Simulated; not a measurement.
Adsorption energy and surface dipole of H on the 1x1 (001) (indexed on the two-atom tetragonal cell) surface of TiAl (cut with top plane Ti), one in a 2x2 cell, started at the site 'hollow Ti-Ti-Ti-Ti over Al at depth 1.9 Å', worked from the runs' numbers; total energies count from the potentials' own zero.

The numbers are results of r2SCAN, at the PBE geometry (plane waves to 500 eV, PAW), not measurements.

Slab: 21 atoms, 8.0 Å thick at the start under the adsorbate (thin: gaps and levels are the slab's own); k 5x5x1, smearing 0.1 eV, dipole-corrected; single point; on the structure that PBE left under its start's symmetry; no spin, no spin-orbit, no U, no dispersion correction. At the end it is bonded to 4 Ti. In D3-corrected PBE it is, or lies within 0.03 eV of, the lowest of the starts that converged.

```
quantity                                                            value
----------------------------------------------------------  -------------
slab with the adsorbate                                     -34390.486 eV
clean slab, same cell and mesh                              -34373.349 eV
reference, ½ H2(g)                                             -15.945 eV
area of the cell                                                 31.93 Å²
change of the step from the bottom to the top vacuum level      -0.128 eV
```

What is the adsorption energy against this reference?

E(slab + adsorbate) − E(slab) − E(reference) = -1.19 eV, so in this state the adsorbate is more stable than in the reference, at a coverage of 3.13 a nm².

What dipole does adsorption add to the slab along the outward normal (Helmholtz relation, ε₀ = 0.005526 e/(V·Å))?

p = −ε₀·A·ΔV = 0.023 e·Å = 0.11 D; its positive end points to the vacuum, which lowers the vacuum level.
